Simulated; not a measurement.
## Convergence series on MgS (Fm-3m, 2 atoms in the cell)

```
MgS
1.0
    0.00000     2.54867     2.54867
    2.54867     0.00000     2.54867
    2.54867     2.54867     0.00000
Mg S
1 1
Direct
  0.00000   0.00000   0.00000
  0.50000   0.50000   0.50000
```

Method of the run: PBE0, PAW files made with PBE (plane waves).

The starting cell comes from a database of computed structures (which also holds hypothetical and non-ambient phases and stackings), without a prior relaxation at this level. Its lattice was rescaled by a random factor within 2.5 % of one. In the base run, with a pressure of about 5 GPa the cell is away from its equilibrium volume at this level. The program's pressure includes its estimate of the finite-basis (Pulay) stress. Another mesh or the band path of this cell gives a smaller gap, so this value is not converged in the mesh.

Held fixed: basis.ecutwfc = 420 eV; hamiltonian.xc = pbe0; hamiltonian.pseudopotentials = {kind: paw} (the program's default PAW files); scf.occupations.method = fixed.

ΔF is the free energy per atom less that of the last row (9 9 9).

The series runs over kpoints.mp_grid.grid = 5 5 5; 6 6 6; 7 7 7; 8 8 8; 9 9 9.

### Question
From which setting on does the gap on the mesh stay within 0.05 eV of the last one?

### Answer
Only the last setting itself: the one before it still differs by 0.14 eV, so the series does not show convergence to this tolerance.

```json
[
 {"kpoints.mp_grid.grid": "5 5 5", "ΔF (meV/atom)": "5.0", "pressure (GPa)": "5.19", "gap on the mesh (eV)": "5.131", "k-points": "10"},
 {"kpoints.mp_grid.grid": "6 6 6", "ΔF (meV/atom)": "1.17", "pressure (GPa)": "5.11", "gap on the mesh (eV)": "4.678", "k-points": "16"},
 {"kpoints.mp_grid.grid": "7 7 7", "ΔF (meV/atom)": "0.28", "pressure (GPa)": "5.09", "gap on the mesh (eV)": "4.907", "k-points": "20"},
 {"kpoints.mp_grid.grid": "8 8 8", "ΔF (meV/atom)": "0.06", "pressure (GPa)": "5.09", "gap on the mesh (eV)": "4.675", "k-points": "29"},
 {"kpoints.mp_grid.grid": "9 9 9", "ΔF (meV/atom)": "0.00", "pressure (GPa)": "5.09", "gap on the mesh (eV)": "4.815", "k-points": "35"}
]
```

The gap is read on the k-point mesh of the run and can differ from the gap over the whole zone at this level. The even meshes hold the X point, where the conduction band has its minimum, and the odd ones miss it, so the gap swings between them.

Keys are those of the program.
